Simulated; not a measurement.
## Defect calculation: Li vacancy (V_Li) in LiTaO3 (R3c)

Method: PBE, PAW (plane waves to 420 eV). A 2×2×2 supercell of 80 sites was used; the energies come from a 2×2×2 Γ-centred sampling of its zone. Site at the start: the Li site. Finite-size correction: monopole term and site-potential alignment. Dielectric constants: PBE linear response of the host. Host gap at this level: 3.80 eV. A cell of this size leaves errors of a few tenths of an eV. Levels are measured in PBE's own, too narrow, gap. Spin–orbit coupling is left out, which matters for these heavy elements. Each state is the lowest found from its start.

Formation energies E_f are given with the Fermi level at the valence-band maximum. Chemical conditions: Li-rich (Δμ(Li) = -0.60 eV, bounded by Li2O (Fm-3m); only phases computed here count, gases as isolated molecules at 0 K); O-rich (Δμ(Li) = -2.82 eV, bounded by Li2O2 (P6_3/mmc); only phases computed here count, gases as isolated molecules at 0 K); Ta-rich (Δμ(Li) = -0.60 eV, bounded by Li2O (Fm-3m); only phases computed here count, gases as isolated molecules at 0 K). Reference phases: Li: bcc Li.

```json
[
 {"charge": "+1†", "moment (μB)": "2.0", "point group": "–", "largest move off a lattice site (Å)": "0.23", "image correction with alignment (eV)": "-0.10", "E_f, Li-rich (eV)": "–", "E_f, O-rich (eV)": "–", "E_f, Ta-rich (eV)": "–", "above the lowest spin state (eV)": "0.00"},
 {"charge": "+1†", "moment (μB)": "not spin-polarised", "point group": "–", "largest move off a lattice site (Å)": "0.14", "image correction with alignment (eV)": "-0.11", "E_f, Li-rich (eV)": "–", "E_f, O-rich (eV)": "–", "E_f, Ta-rich (eV)": "–", "above the lowest spin state (eV)": "0.05"},
 {"charge": "0*", "moment (μB)": "1.0", "point group": "–", "largest move off a lattice site (Å)": "0.13", "image correction with alignment (eV)": "–", "E_f, Li-rich (eV)": "–", "E_f, O-rich (eV)": "–", "E_f, Ta-rich (eV)": "–", "above the lowest spin state (eV)": "0.00"},
 {"charge": "0*", "moment (μB)": "1.0", "point group": "–", "largest move off a lattice site (Å)": "0.13", "image correction with alignment (eV)": "–", "E_f, Li-rich (eV)": "–", "E_f, O-rich (eV)": "–", "E_f, Ta-rich (eV)": "–", "above the lowest spin state (eV)": "0.00"},
 {"charge": "−1", "moment (μB)": "not spin-polarised", "point group": "C3", "largest move off a lattice site (Å)": "0.10", "image correction with alignment (eV)": "0.14", "E_f, Li-rich (eV)": "4.41", "E_f, O-rich (eV)": "2.20", "E_f, Ta-rich (eV)": "4.41", "above the lowest spin state (eV)": "0.00"}
]
```

* At this level the carrier isn't localised at the defect: at charge 0 holes occupy the valence band. Such a state is shallow or no state of the defect, and this cell gives it no level.

† Not settled in this cell, so no level is given: charge +1: level within 0.1 eV of a band edge or past it.

Point groups are those of the whole cell at tolerances of 0.03 and 0.1 Å ("near" where only the looser one holds); none is given for unsettled states.

Starting moments that weren't kept: charge 0 began with 3 μB and ended with 1.0.

Flagged in the runs: a host whose relaxation on this sampling wasn't shown to rest, a strain field that reaches the edge of the cell.

All states together cost around 5 core-hours (rough).
